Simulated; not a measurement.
A structure of (CdS)4/(CdSe)4 wurtzite (10-10) superlattice on CdSe off equilibrium:

```yaml
crystal:
  lattice:
    - [4.38321, 0.00000, 0.00000]
    - [0.00000, 7.15444, 0.00000]
    - [0.00000, 0.00000, 29.28544]
  atoms:
    - { symbol: Cd, position: [0.00000, 0.00000, 0.00000] }
    - { symbol: S, position: [0.00000, 0.37600, 0.00000] }
    - { symbol: Cd, position: [0.50000, 0.50000, 0.04013] }
    - { symbol: S, position: [0.50000, 0.87600, 0.04013] }
    - { symbol: Cd, position: [0.50000, 0.00000, 0.12040] }
    - { symbol: S, position: [0.50000, 0.37600, 0.12040] }
    - { symbol: Cd, position: [0.00000, 0.50000, 0.16053] }
    - { symbol: S, position: [0.00000, 0.87600, 0.16053] }
    - { symbol: Cd, position: [0.00000, 0.00000, 0.24079] }
    - { symbol: S, position: [0.00000, 0.37600, 0.24079] }
    - { symbol: Cd, position: [0.50000, 0.50000, 0.28093] }
    - { symbol: S, position: [0.50000, 0.87600, 0.28093] }
    - { symbol: Cd, position: [0.50000, 0.00000, 0.36119] }
    - { symbol: S, position: [0.50000, 0.37600, 0.36119] }
    - { symbol: Cd, position: [0.00000, 0.50000, 0.40132] }
    - { symbol: S, position: [0.00000, 0.87600, 0.40132] }
    - { symbol: Cd, position: [0.00000, 0.00000, 0.48466] }
    - { symbol: Se, position: [0.00000, 0.37600, 0.48466] }
    - { symbol: Cd, position: [0.50000, 0.50000, 0.52786] }
    - { symbol: Se, position: [0.50000, 0.87600, 0.52786] }
    - { symbol: Cd, position: [0.50000, 0.00000, 0.61426] }
    - { symbol: Se, position: [0.50000, 0.37600, 0.61426] }
    - { symbol: Cd, position: [0.00000, 0.50000, 0.65746] }
    - { symbol: Se, position: [0.00000, 0.87600, 0.65746] }
    - { symbol: Cd, position: [0.00000, 0.00000, 0.74386] }
    - { symbol: Se, position: [0.00000, 0.37600, 0.74386] }
    - { symbol: Cd, position: [0.50000, 0.50000, 0.78706] }
    - { symbol: Se, position: [0.50000, 0.87600, 0.78706] }
    - { symbol: Cd, position: [0.50000, 0.00000, 0.87347] }
    - { symbol: Se, position: [0.50000, 0.37600, 0.87347] }
    - { symbol: Cd, position: [0.00000, 0.50000, 0.91667] }
    - { symbol: Se, position: [0.00000, 0.87600, 0.91667] }
```

Calculation: PBE (plane waves to 420 eV, PAW). Scalar-relativistic, without spin–orbit coupling. Its k-point mesh 6×4×1, Fermi–Dirac width 0.01 eV.

Q: What forces act on the atoms (eV/Å, in the order given), and what is the pressure?

A: 
```csv
atom,Fx,Fy,Fz
Cd1,0.000,0.291,0.499
S2,0.000,-0.057,0.026
Cd3,0.000,0.123,-0.321
S4,0.000,-0.157,-0.396
Cd5,0.000,0.161,0.303
S6,0.000,-0.151,0.383
Cd7,0.000,0.148,-0.297
S8,0.000,-0.151,-0.380
Cd9,0.000,0.148,0.297
S10,0.000,-0.151,0.380
Cd11,0.000,0.161,-0.303
S12,0.000,-0.151,-0.383
Cd13,0.000,0.123,0.321
S14,0.000,-0.157,0.396
Cd15,0.000,0.291,-0.499
S16,0.000,-0.057,-0.026
Cd17,0.000,-0.121,-0.198
Se18,0.000,-0.112,0.362
Cd19,0.000,0.033,0.023
Se20,0.000,0.001,0.022
Cd21,0.000,-0.001,-0.011
Se22,0.000,-0.008,-0.009
Cd23,0.000,0.010,0.004
Se24,0.000,-0.007,0.007
Cd25,0.000,0.010,-0.004
Se26,0.000,-0.007,-0.007
Cd27,0.000,-0.001,0.011
Se28,0.000,-0.008,0.009
Cd29,0.000,0.033,-0.023
Se30,0.000,0.001,-0.022
Cd31,0.000,-0.121,0.198
Se32,0.000,-0.112,-0.362
```

Pressure: -1.19 GPa.
